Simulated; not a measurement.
**3C silicon carbide (1 1 1) on wurtzite GaN (1 0 0) (film strained to the substrate, started from cuts of the bulks and a machine-learned relaxation; metallic at this level, with no gap by band count; slabs Ga10N10 and C10Si10, both on their formulas)**

A periodic stack without vacuum, 3C silicon carbide (1 1 1) on wurtzite GaN (1 0 0) (film strained to the substrate, started from cuts of the bulks and a machine-learned relaxation; metallic at this level, with no gap by band count; slabs Ga10N10 and C10Si10, both on their formulas): substrate slab Ga10N10, film C10Si10, surface cells [[0, 1], [-1, 0]] and [[-1, 2], [-1, 0]], film strained by -2.3 and +3.9 %, outermost planes GaN/GaN and C/Si as cut, which need not be the usual terminations.

The start was prepared with a machine-learned potential, and the result is one local minimum, with the in-plane cell held and forces under 0.04 eV/Å; the film can end far from its bulk form.

Levels used, each named beside its values: PBE (plane waves to 420 eV, PAW); HSE06 (plane waves to 420 eV, PAW). Geometries and values that name no level are of the first. Scalar-relativistic, without spin–orbit coupling; PBE gaps are too small against experiment. Its k-point mesh 5×7×1, Fermi–Dirac width 0.05 eV. HSE06 ran on meshes of its own (7×7×4, 4×4×6); its edges and gaps are taken over the mesh and over extra points off it, mostly where PBE has its edges.

The interface area comes out as 16.9 Å², the period is 27.36 Å and the heights between the nearest atoms of the two slabs at the two interfaces is 1.24 and 1.69 Å. The Ga–Si contacts across the interfaces within 1.22 times the sum of covalent radii is 2, mean 2.61 Å and the N–Si contacts across the interfaces within 1.22 times the sum of covalent radii comes out as 1, mean 1.81 Å. The C–Ga contacts across the interfaces within 1.22 times the sum of covalent radii comes out as 1, mean 1.94 Å. The C–N contacts across the interfaces within 1.22 times the sum of covalent radii comes out as 1, mean 1.43 Å and the two interfaces comes out as unlike, so that offsets are their mean. The valence offset, film less substrate (PBE) comes out as +0.84 eV. The valence offset, film less substrate (HSE06 edges on the PBE line-up) comes out as +1.05 eV and the conduction offset (HSE06 edges on the PBE line-up) is -0.19 eV. The spin-polarised check at this geometry comes out as falls back to no moment.

```
CELL_PARAMETERS angstrom
      5.24303     0.00003     0.04708
     -0.00062     3.21877     0.02511
     -1.49005     0.46766    27.35333
ATOMIC_POSITIONS crystal
  Ga 0.49140 0.67468 0.06592
  Ga 0.97857 0.17336 0.03001
  N  0.86558 0.66490 0.06901
  N  0.35853 0.18546 0.02894
  Ga 0.51212 0.14728 0.16818
  Ga 0.00235 0.65220 0.13597
  N  0.88889 0.14511 0.17029
  N  0.37940 0.65541 0.13350
  Ga 0.53588 0.62293 0.27025
  Ga 0.02847 0.13101 0.23786
  N  0.91324 0.62407 0.27215
  N  0.40474 0.13064 0.23608
  Ga 0.55914 0.09875 0.37187
  Ga 0.05398 0.61158 0.33999
  N  0.93519 0.10513 0.37465
  N  0.42862 0.60629 0.33774
  Ga 0.48745 0.55647 0.47752
  Ga 0.07037 0.10186 0.44252
  N  0.08428 0.60173 0.48543
  N  0.44940 0.06723 0.43741
  C  0.71254 0.47082 0.53521
  C  0.95836 0.60554 0.53068
  C  0.28756 0.27483 0.61651
  C  0.79147 0.81521 0.62453
  C  0.97253 0.27954 0.71432
  C  0.46490 0.76893 0.71174
  C  0.64407 0.25347 0.80347
  C  0.15100 0.75518 0.80701
  C  0.32635 0.23231 0.90072
  C  0.82221 0.73432 0.89380
  Si 0.10650 0.76915 0.59558
  Si 0.63148 0.32833 0.59959
  Si 0.80430 0.78682 0.69211
  Si 0.29961 0.27090 0.68812
  Si 0.47699 0.75741 0.78108
  Si 0.98445 0.26114 0.78346
  Si 0.16216 0.73794 0.87681
  Si 0.65591 0.23851 0.87220
  Si 0.79517 0.71519 0.96198
  Si 0.46751 0.21144 0.96707
```
